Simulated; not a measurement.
## N on the 1x1 (100) surface of monoclinic ZrO2 (cut with top plane 2 O), one in a 1x1 cell, started at the site 'top O'

Host crystal: monoclinic ZrO2, with a band gap (PBE, scalar-relativistic without spin-orbit coupling).

All values below come from r2SCAN, at the PBE geometry and the start's symmetry (plane waves to 500 eV, PAW).

Set-up: 25 atoms, 9.4 Å thick at the start under the adsorbate (thin: gaps and levels are the slab's own); mesh 4x4x1; 0.01 eV smearing; dipole correction on; single point; no symmetry held, on the structure that PBE left; spin-polarised, ending with about 1.0 μB a cell; orders that need a larger cell were not tried, no spin-orbit, no U, no dispersion correction. The program's check for a lower electronic state was not made. At the end it is bonded to O + Zr. In PBE it is, or lies within 0.03 eV of, the lowest of the starts that converged; the order may differ at this level.

```json
{
 "energy of the end state, in which the adsorbate paired with a surface O atom, against ½ N2(g) at the same level": "3.37 eV",
 "gap_of_the_slab_on_its_k_mesh": "1.84 eV",
 "highest_filled_level_below_the_top_vacuum_level": "6.42 eV",
 "change_of_the_step_from_the_bottom_to_the_top_vacuum_level_against_the_clean_slab": "0.39 eV",
 "height of the binding atom over the mean of the host atoms within 0.3 Å of the top one": "0.458 Å",
 "magnetic_moment_of_the_cell": "1.00 μB",
 "caution": "the clean host was not checked against rearrangement in a larger or rattled cell",
 "note": "in the relaxation the adsorbate left its starting site by 1.6 Å",
 "cost": "roughly 11 core-minutes"
}
```

A negative adsorption energy means that the adsorbate is more stable on the surface than in its reference.
